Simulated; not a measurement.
Some atoms of an NVE trajectory of SiC (zinc blende; 3C polytype), cell Si32C32, started from the crystal, held near 2 GPa [in the run: it stayed crystalline; mean temperature 287 K (target 300 K); density 3.18 g/cm³]; time step 1.0 fs, velocity Verlet. Method: PBE (plane waves, PAW). On the run's last frame a denser k-mesh moved the forces by 0.033 eV/Å rms, the static pressure by -0.24 GPa and the free energy by -64 meV/atom, which is about how far such values are converged.

| atom | mass (u) | x y z (Å) | v (Å/fs) | F (eV/Å) |
|---|---|---|---|---|
| Si6 | 28.085 | 0.01318 2.13810 2.12934 | 0.004574 -0.007621 0.000836 | 1.5786 0.2508 -1.1559 |
| Si16 | 28.085 | 2.27894 2.13780 4.28596 | 0.002057 -0.000235 -0.000869 | 0.1919 0.0878 -0.1198 |
| C18 | 12.011 | 1.16040 7.62199 1.03798 | -0.003317 0.004468 -0.003088 | 0.5429 0.6784 -0.2646 |
| Si21 | 28.085 | 0.06862 4.33263 -0.07603 | 0.002811 0.003021 -0.002359 | 1.0576 -0.0326 0.3683 |
| C33 | 12.011 | 5.55864 1.06497 3.21099 | -0.008820 0.001332 -0.003157 | -0.7313 -0.5163 -0.5673 |
| Si64 | 28.085 | 6.70434 6.47804 4.28043 | 0.002905 0.002606 0.001209 | -1.4805 0.1133 0.1001 |

Give their positions one step later.

x' = x + vΔt + FΔt²/(2m), with 1 eV/(Å·u) = 0.0096485 Å/fs².
```
atom              x' y' z' (Å)
----  ------------------------
Si6    0.01802 2.13052 2.12998
Si16   2.28103 2.13758 4.28507
C18    1.15730 7.62673 1.03478
Si21  0.07162 4.33565 -0.07832
C33    5.54953 1.06610 3.20761
Si64   6.70699 6.48066 4.28166
```
